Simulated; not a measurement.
For Li2O2 (P6₃/mmc, No. 194), PBE-D3(BJ) (PAW) gives:

| Property | Result |
|---|---|
| lattice constant a | 3.107 Å |
| lattice parameter c | 7.535 Å |
| cohesive energy | 3.98 eV/atom |
| formation enthalpy | -1.521 eV/atom |

Q: What does r²SCAN+rVV10 (PAW) give for the same quantities?

A: 
- lattice constant a: 3.101 Å (decreases by 0.2 %)
- lattice parameter c: 7.562 Å (grows by 0.4 %)
- cohesive energy: 3.80 eV/atom (shrinks by 0.18 eV/atom)
- formation enthalpy: -1.566 eV/atom (moves by -0.045 eV/atom)

Changes are worked out from the printed values.

Unless a cell is named, each level is at its own relaxed cell (PBE-D3(BJ) 7.88, r²SCAN+rVV10 7.87 Å³/atom).

Caveats: the relaxation could not lower the start's symmetry, so the cell can be a saddle point above a distorted one (PBE-D3(BJ), r²SCAN+rVV10). The program's density-functional and Hartree–Fock values are scalar-relativistic unless marked +SOC, with PAW data made under PBE.
